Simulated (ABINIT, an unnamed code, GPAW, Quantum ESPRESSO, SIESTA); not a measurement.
**Cu₃Au (Pm-3m, 4 atoms in the cell) computed with different codes at matched settings**

Self-consistent single point, at a second geometry (lattice scaled by 0.98). First geometry:

```
CELL_PARAMETERS angstrom
      3.79387     0.00000     0.00000
      0.00000     3.79387     0.00000
      0.00000     0.00000     3.79387
ATOMIC_POSITIONS crystal
  Cu 0.00000 0.50000 0.50000
  Cu 0.50000 0.00000 0.50000
  Cu 0.50000 0.50000 0.00000
  Au 0.00000 0.00000 0.00000
```

Shared settings, as the unnamed code writes them: kpoints.mp_grid.grid = 9 9 9; scf.occupations.method = gaussian; scf.occupations.width = 0.05 eV. Potentials and cutoffs stand in the table.

```json
[
 {"code": "GPAW", "model": "PBE, GPAW PAW datasets PBE (gpaw-data 1.0.1)", "ΔF from the first geometry (meV/atom)": "25.3", "pressure (GPa)": "9.88", "cutoff": "850 eV"},
 {"code": "SIESTA", "model": "GGA PBE, numerical atomic orbitals TZP, PseudoDojo PBE standard norm-conserving potentials (rewritten from UPF to PSML)", "ΔF from the first geometry (meV/atom)": "4.6", "pressure (GPa)": "5.92", "cutoff": "grid 400 Ry"},
 {"code": "unnamed code", "model": "PBE, default PAW files", "ΔF from the first geometry (meV/atom)": "15.5", "pressure (GPa)": "8.09", "cutoff": "default"},
 {"code": "ABINIT", "model": "PBE, PAW (JTH v2.0 PBE PAW)", "ΔF from the first geometry (meV/atom)": "16.2", "pressure (GPa)": "7.95", "cutoff": "60 Ry"},
 {"code": "Quantum ESPRESSO", "model": "PBE, GBRV 1.5 ultrasoft (PBE) pseudopotentials", "ΔF from the first geometry (meV/atom)": "16.5", "pressure (GPa)": "7.38", "cutoff": "50 Ry"}
]
```

For Quantum ESPRESSO (by 0.9 GPa) the energy change implies a higher mean pressure, against the two pressures, than for the other programs: a sign of finite-basis (Pulay) stress.

On the unnamed code's run: spin-orbit coupling is off. Spin polarisation is off.

The spread over the programs that give each value: ΔF from the first geometry within 20.7 meV/atom; pressure within 3.96 GPa.

SIESTA uses small atom-centred bases, whose incompleteness enters pressures, forces and empty levels differently from a plane-wave cutoff. The unnamed code's pressure is given at a fixed set of plane waves, as the other plane-wave codes print theirs; with its correction for the finite basis it is 8.20 GPa. In the pressure, GPAW (by 1.86) and SIESTA (by 2.10) lie more than 1 GPa from the median of the plane-wave programs.

The starting cell has typed, rounded lattice constants, without a prior relaxation at this level. Its lattice was rescaled by a random factor within 2.5 % of one. For this run, on top of that: lattice scaled by 0.98.

Left out of this page: Elk (not drawn, or without a comparable value); FLEUR (with a known weakness of the program).

Keys are those of the unnamed code.
